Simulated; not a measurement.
**2HA TaS₂ (model structure) (like a known undistorted form, which takes a superstructure on cooling)**

Calculation: rVV10 (PAW).

Cell: relaxed at this level.

```yaml
interlayer_binding_energy: 28.7 meV/Å²
layer_repeat_distance: 6.071 Å
```

Spin–orbit coupling is not included.

Computed values are for the static lattice.

Cost on a shared machine: roughly 2.6 core-minutes.

A model structure was made by putting elements into a prototype or built by hand; here it ended with the formula and space group of a phase in our tables.
